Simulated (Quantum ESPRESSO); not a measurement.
Input and output of a self-consistent single point for Sr3SbN (Pm-3m, 5 atoms in the cell) (Quantum ESPRESSO).

Level of theory: LDA (PZ), GBRV 1.5 ultrasoft (LDA) pseudopotentials (plane waves; Quantum ESPRESSO).

```
CELL_PARAMETERS angstrom
      5.19497     0.00000     0.00000
      0.00000     5.19497     0.00000
      0.00000     0.00000     5.19497
ATOMIC_POSITIONS crystal
  Sr 0.00000 0.50000 0.50000
  Sr 0.50000 0.00000 0.50000
  Sr 0.50000 0.50000 0.00000
  Sb 0.00000 0.00000 0.00000
  N  0.50000 0.50000 0.50000
```

Reference input (self-consistent single point, DFT, PBEsol, plane waves, GBRV 1.5 ultrasoft (PBESOL) pseudopotentials): ecutwfc = 40 Ry; ecutrho = 200 Ry; occupations = smearing; smearing = fd; degauss = 0.00147 Ry; potentials = {Sr: sr_pbesol_v1.uspp.F.UPF, Sb: sb_pbesol_v1.4.uspp.F.UPF, N: n_pbesol_v1.2.uspp.F.UPF}; K_POINTS = automatic 5 5 5 0 0 0; conv_thr = 1e-09 Ry; mixing_beta = 0.4. This run's input differs from it in these lines:

```diff
@@ -24,5 +24,5 @@
 ATOMIC_SPECIES
-Sr    87.6200  sr_pbesol_v1.uspp.F.UPF
-Sb   121.7600  sb_pbesol_v1.4.uspp.F.UPF
-N     14.0070  n_pbesol_v1.2.uspp.F.UPF
+Sr    87.6200  sr_lda_v1.uspp.F.UPF
+Sb   121.7600  sb_lda_v1.4.uspp.F.UPF
+N     14.0070  n_lda_v1.2.uspp.F.UPF
 ATOMIC_POSITIONS angstrom
```

Output, abridged:

```
     Self-consistent Calculation

     iteration #  1     ecut=    40.00 Ry     beta= 0.40

     negative rho (up, down):  1.919E-01 0.000E+00

     total energy              =    -415.30663284 Ry
     estimated scf accuracy    <       1.56531885 Ry

     iteration #  2     ecut=    40.00 Ry     beta= 0.40

     negative rho (up, down):  1.925E-01 0.000E+00

     total energy              =    -415.51175137 Ry
     estimated scf accuracy    <       1.20388572 Ry

     iteration #  3     ecut=    40.00 Ry     beta= 0.40

     negative rho (up, down):  1.937E-01 0.000E+00

     total energy              =    -415.72632388 Ry
     estimated scf accuracy    <       0.06616904 Ry

   [... 7 blocks of this kind left out ...]

     iteration # 11     ecut=    40.00 Ry     beta= 0.40

     negative rho (up, down):  1.966E-01 0.000E+00

     total energy              =    -415.72861843 Ry
     estimated scf accuracy    <          2.2E-09 Ry

     iteration # 12     ecut=    40.00 Ry     beta= 0.40

     negative rho (up, down):  1.966E-01 0.000E+00
     End of self-consistent calculation

     the Fermi energy is     8.4207 ev

!    total energy              =    -415.72861843 Ry
     estimated scf accuracy    <          5.6E-10 Ry
     smearing contrib. (-TS)   =      -0.00000146 Ry
     internal energy E=F+TS    =    -415.72861698 Ry

     convergence has been achieved in  12 iterations

     negative rho (up, down):  1.966E-01 0.000E+00

     Forces acting on atoms (cartesian axes, Ry/au):

     atom    1 type  1   force =     0.00000000    0.00000000    0.00000000
   [... zero for the other atoms too ...]

     Total force =     0.000000     Total SCF correction =     0.000000

     negative rho (up, down):  1.966E-01 0.000E+00
          total   stress  (Ry/bohr**3)                   (kbar)     P=      -34.48
  -0.00023442   0.00000000   0.00000000          -34.48        0.00        0.00
   0.00000000  -0.00023442   0.00000000            0.00      -34.48        0.00
   0.00000000   0.00000000  -0.00023442            0.00        0.00      -34.48

   JOB DONE.
```

The run converged in 12 iterations. Against the reference run the pressure goes from -1.73 to -3.45 GPa and the gap on the mesh hardly changes (0.259 to 0.255 eV).

The starting cell comes from a database of computed structures (which also holds hypothetical and non-ambient phases and stackings), without a prior relaxation at this level. Spin-orbit coupling is off. With a pressure of about -3 GPa the cell is away from its equilibrium volume at this level.
